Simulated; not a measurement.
monolayer 1H WSe2 under biaxial strain, atoms relaxed at each strain; no spin-orbit coupling. The unstrained cell has an area of 9.547 Å². With ΔE the energy over the unstrained sheet and ε the strain as a fraction, ΔE/ε² = A·(C11 + C12) + c·ε for a hexagonal sheet at rest.

The numbers are results of PBE (plane waves to 420 eV, PAW), not measurements.

| run | strain (%) | ΔE/ε² (eV a cell) |
|---|---|---|
| -4 % | -4 | 92.6 |
| -2 % | -2 | 88.5 |
| +2 % | 2 | 81.5 |
| +4 % | 4 | ? |
| +6 % | 6 | 75.5 |

Q: Fit a straight line y = a·x + b by least squares to the 4 complete rows (x: strain (%); y: ΔE/ε² (eV a cell)).

A: the means are x̄ = 0.50 and ȳ = 84.525; Σ(x − x̄)² = 59.000 and Σ(x − x̄)(y − ȳ) = -100.45, so a = -1.703 and b = ȳ − a·x̄ = 85.38. The largest residual is 0.47. The intercept gives the biaxial modulus C11 + C12 = b/A = 143 N/m (1 eV/Å² = 16.02 N/m); the slope is the softening under tension.

Q: What does the line predict for the withheld row, +4 %, and what did the calculation give?

A: the line gives 78.6; the calculation gave 78.4, a miss of -0.2, of the size of the fitted rows' scatter and rounding.
